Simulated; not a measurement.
Step by step: formation energy of the neutral V_Si in Si (diamond, Fd-3m)

Subject: the formation energy of the neutral V_Si in Si (diamond, Fd-3m). Reaction: 215 Si (diamond) → cell A.

A: a supercell of 216 sites of Si (diamond, Fd-3m) with one empty Si site amid 4 Si; spin state with PBE: run without spin.

Setting: static, neutral cells (PAW) whose structures rest at the PBE level. The program runs with its default PAW set. Larger cells are relaxed from a start prepared with the learned potential CHGNet till forces fall under 0.03 eV/Å, which some starts already meet. A dispersion term (D3(BJ), or D4 for r2SCAN) was computed beside these levels and is taken off wherever the name lacks it. Space groups of crystals are read within 0.01 Å. Both cells were run at the Γ point alone, which is coarse for silicon at this cell size: mesh and cell size may move the defect energy by 0.1 eV or more, and the equilibrium share with it by a large factor. Cell A has symmetry P-42m within 0.02 Å and got no random move, so less symmetric positions, which may lie lower, weren't tried.

Total energies of the cells in eV, at zero smearing width. They compare only within one column; the weights balance every element.

| cell | atoms | weight | PBE |
|---|---|---|---|
| A: Si:V_Si | 215 | +1 | -136692.62959 |
| Si (diamond) | 216 | −215/216 | -137331.84105 |

PBE: (-136692.62959) − 215/216 × (-137331.84105) = 3.416 eV.

What follows from the PBE value: With the reservoirs of the reaction as written, and without entropy terms or charged states, the share of sites that hold the defect in equilibrium is exp(−3.42 eV/k_BT) = 5.8×10^-18 at 1000 K.
